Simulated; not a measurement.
Al (fcc), Σ17 (223) [1-10] symmetric tilt. One Si atom replaces one Al atom in a bicrystal of 32 atoms (one solute to 34 Å² of one boundary, a high coverage); atoms relaxed, cell held. Energies count from the site farthest from both boundaries, which lies only 3.9 Å away; negative means that the solute is drawn to the site. The cell is neutral. k-points: Γ-centred 3×11×2 mesh; occupations: Fermi-Dirac, 0.10 eV; spin polarisation not allowed. Scalar-relativistic, no spin-orbit coupling.

Sites tried, by distance from the nearest boundary plane (Å): 0.05, 0.34, 0.89, 1.37.

Does Si segregate by PBE, and with what energy at each site?

0.05 Å: 0.05 eV; 0.34 Å: 0.03 eV; 0.89 Å: 0.01 eV; 1.37 Å: -0.05 eV. The most favoured site tried binds it by 0.05 eV.
